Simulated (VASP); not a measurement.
# Lattice constant a of rock-salt oxides and chalcogenides of divalent metals: LDA against PBE

VASP (plane waves, PAW); cells keep the symmetry of their structure type. Static lattice, each level at its own minimum.

Here x stands for PBE a and y for LDA less PBE.

```csv
solid,PBE a (Å),LDA less PBE (Å),cut-off (eV)
MgO,4.249,-0.101,520
CdO,4.784,-0.128,520
CaO,4.842,-0.120,520
PbSe,6.217,-0.172,520
SnTe,6.407,-0.172,520
BaS,6.457,?,520
```

The 5 complete rows are fitted with a straight line, y against x. With u = x - 5.3, the rows have u = -1.0510, -0.5160, -0.4580, 0.9170, 1.1070. Means: u -0.00020000, y -0.1386. About the means, the sum of products is -0.12111 and the sum of squares of u is 3.6470; the slope is their ratio. Least squares gives y = -0.1386 - 0.03321·u. Residuals (row less fit): 0.0027, -0.0065, 0.0034, -0.0029, 0.0034; standard error 0.0052 (degrees of freedom: 3). The slope is -0.0332 with a standard error of 0.0027.

Problem. Predict the withheld y at x = 6.457 from the fit, and compare with the calculation.

Solution. u = 1.1570, so y = -0.1386 - 0.03321 × 1.1570 = -0.1770 Å. The calculation gives -0.154 Å, 0.0230 Å above the prediction (32.4 % of the range of y in the table). The row lies outside the fitted rows, so this is an extrapolation. From the scatter of the fitted rows alone, a prediction at this place has a standard error of 0.0065 Å, so the miss is 3.5 times that.

SnTe stands in this structure, which distorts at low temperature. The rows are a random draw from the solids of this series computed here; series whose standard error about the line passes 12 to 30 % of the range of y, or with no trend, aren't shown in this form.
